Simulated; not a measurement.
Take LiCl in the rock salt structure (space group Fm-3m, No. 225; a = 5.150 Å) as the base. Axes: x, y, z lie along the cube axes.

It is then changed as follows: tensile biaxial strain of 2.08 % in the plane normal to [111], as in epitaxy on a mismatched substrate; the out-of-plane cell vector and the atoms relax.

Level of theory: PBE/PAW, no spin-orbit coupling.

**Question.** Give the band edges at the high-symmetry points of the new zone, measured from its valence-band maximum.

**Answer.** 
```csv
point,valence edge (eV),conduction edge (eV)
Γ,0.00,5.97
T,-0.44,6.46
H₂,-1.10,9.18
H₀,-1.10,9.18
L,-0.28,6.63
S₀,-0.81,7.97
S₂,-0.81,7.97
F,-1.04,7.60
```

The gap is 5.97 eV, direct at Γ.

Gaps are Kohn–Sham eigenvalue differences; semilocal functionals usually give less than the measured gap. No phonon test of stability was made. k-point labels follow each cell's own Brillouin zone.
